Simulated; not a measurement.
## CsCl-type IrAl (model structure): properties by level of theory

```
level (code)         lattice parameter a (Å)  enthalpy of formation (eV/atom)
-------------------  -----------------------  -------------------------------
PBE-D3(BJ)                    2.986                           -0.965
PBE-D4                        2.985                           -0.963
rVV10                         3.034                           -0.887
```

The program's density-functional and Hartree–Fock values are scalar-relativistic unless marked +SOC, with PAW data made under PBE.

A model structure was made by putting elements into a prototype or built by hand; it is no filed structure, need not be a known phase, and can be a saddle point held by its symmetry.

The program is a code for electronic structure.
